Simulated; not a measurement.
Base system: Os in the hcp (Mg type) structure (space group P6_3/mmc, No. 194; relaxed with 0.1 eV smearing).

```xyz
2
Lattice="2.7543 0.0000 0.0000 -1.3772 2.3853 0.0000 0.0000 0.0000 4.3474" Properties=species:S:1:pos:R:3 pbc="T T T"
Os     1.3772     0.7951     3.2605
Os     0.0000     1.5902     1.0868
```

Cartesian axes are those of the cell as printed.

Computed with PBE (plane waves to 420 eV, PAW, scalar-relativistic without spin-orbit coupling).

Strains are applied to the cell and any free atomic positions relax.

One change was made to it. Results:

The energy rises by 3.4 meV/atom; the shortest interatomic distance shrinks by 0.036 bohr (5.090 bohr → 5.054 bohr).

Which of these changes matches the shifts?
(A) tensor shear ε_xz = +1.43 %
(B) tensor shear ε_xz = +0.86 %
(C) tensor shear ε_xz = +0.29 %
(D) tensor shear ε_xz = +1.14 %

B, tensor shear ε_xz = +0.86 %. For comparison, the energy relative to the base in the other runs: tensor shear ε_xz = +1.14 % gives +5.9 meV/atom; tensor shear ε_xz = +0.29 % gives +0.4 meV/atom; tensor shear ε_xz = +1.43 % gives +9.3 meV/atom.

No phonon test of stability was made. The final runs are not spin-polarised.

The program is a first-principles code.
